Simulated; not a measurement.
A self-consistent single point of K2Pt (I4mm, 3 atoms in the cell) with the unnamed code.

Method of the run: LDA (PW92), default PAW files made with PBE (plane waves; the unnamed code).

```
K2Pt
1.0
    0.00000     3.77012     3.77012
    3.77012     0.00000     3.77012
    3.77012     3.77012     0.00000
K Pt
2 1
Direct
  0.75000   0.75000   0.75000
  0.25000   0.25000   0.25000
  0.00663   0.00663   0.99337
```

Reference input (self-consistent single point, DFT, LDA (PW92), plane waves, default PAW files made with PBE): basis.ecutwfc = 30.9 Ry; kpoints.mp_grid.grid = 6 6 6; hamiltonian.xc = lda; hamiltonian.pseudopotentials = {kind: paw} (the program's default PAW files); scf.occupations.method = fermi_dirac; scf.occupations.width = 0.0037 Ry. This run's input differs from it in these lines:

Unnamed-code input:
```diff
@@ -12,3 +12,3 @@
 kpoints:
-  mp_grid: { grid: [6, 6, 6] }
+  mp_grid: { grid: [8, 8, 8], shift: [0.5, 0.5, 0.5] }
 hamiltonian:
```

Output (repeated stretches shortened):

```
SCF iter   1: F=—  HF=-15237.109253 eV  |F-HF|=—  |Δ(HF+E_count)|=         —  Δρ=4.18e-3  dr2=8.67e-3  ethr=1.77e-3  ⟨swp⟩=5.5  Hψ=14442  notcnv=0
all-band conjugate gradients solve this SCF's bands
preconditioner: auto → none
SCF iter   2: F=—  HF=-15237.108681 eV  |F-HF|=—  |Δ(HF+E_count)|=   5.72e-4  Δρ=2.32e-3  dr2=4.79e-3  ethr=2.41e-5  ⟨swp⟩=2.3  Hψ=6249  notcnv=0
SCF iter   3: F=—  HF=-15237.109077 eV  |F-HF|=—  |Δ(HF+E_count)|=   3.96e-4  Δρ=1.94e-3  dr2=6.04e-3  ethr=1.33e-5  ⟨swp⟩=2.0  Hψ=4032  notcnv=0
SCF iter   4: F=—  HF=-15237.107991 eV  |F-HF|=—  |Δ(HF+E_count)|=   1.09e-3  Δρ=2.76e-4  dr2=3.84e-5  ethr=1.33e-5  ⟨swp⟩=2.0  Hψ=4031  notcnv=0
SCF iter   5: F=—  HF=-15237.107986 eV  |F-HF|=—  |Δ(HF+E_count)|=   4.74e-6  Δρ=3.68e-5  dr2=2.08e-6  ethr=1.07e-7  ⟨swp⟩=2.1  Hψ=4929  notcnv=0
SCF iter   6: F=—  HF=-15237.107986 eV  |F-HF|=—  |Δ(HF+E_count)|=   2.42e-8  Δρ=1.54e-5  dr2=3.80e-7  ethr=5.78e-9  ⟨swp⟩=2.0  Hψ=4032  notcnv=0
SCF iter   7: F=-15237.107986 eV  HF=-15237.107986 eV  |F-HF|=4.24e-8  |Δ(HF+E_count)|=   4.25e-8  Δρ=6.68e-6  dr2=5.98e-8  ethr=2.78e-10  ⟨swp⟩=4.8  Hψ=11477  notcnv=0
SCF 1 converged in 7 iterations: F = -15237.107986 eV  dr2 = 5.98e-8
Free energy (F): -15237.107986 eV
Internal energy: -15237.107986 eV  (E = F + TS)
E sigma→0 (E₀):  -15237.107986 eV
Entropy (-TS):   -0.000000 eV (-0.000 meV/atom)
Fermi energy:    5.117809 eV
--- Forces (eV/Å), atoms counted from 1 ---
  atom   1  K     -0.00000101    -0.00000101     0.03584439
  atom   2  K      0.00000121     0.00000121     0.03584669
  atom   3  Pt    -0.00000070    -0.00000070    -0.07177360
--- Stress (GPa, compression-positive) ---
       -1.753292      -0.000009      -0.000009
       -0.000009      -1.753292      -0.000009
       -0.000009      -0.000009      -1.761573
  P = ⅓ Tr σ = -1.7561 GPa (-17.561 kbar)
  The stress holds the Pulay correction. Without it, at fixed plane waves, as pw.x and ABINIT print it: P = -1.7625 GPa
```

The run converged in 7 iterations. Against the reference run the free energy is nearly the same (within 1 meV/atom), the pressure stays at -1.76 GPa, the largest force stays at 0.072 eV/Å and the gap on the mesh goes from 1.327 to 1.388 eV.

The starting cell comes from a database of computed structures (which also holds hypothetical and non-ambient phases and stackings), without a prior relaxation at this level. Its lattice was rescaled by up to half a per cent. One atom was moved a little off its site on purpose. Spin-orbit coupling is off. The unnamed code's pressure includes its estimate of the finite-basis (Pulay) stress. Another mesh or the band path of this cell gives a smaller gap, so this value is not converged in the mesh.

The mesh has a lower symmetry than the crystal, so small forces and shears that the space group forbids can appear.

The shifted mesh leaves out Γ and the zone-boundary points that the 6×6×6 mesh holds, so the gap read on it can come out larger although energy, forces and pressure agree.
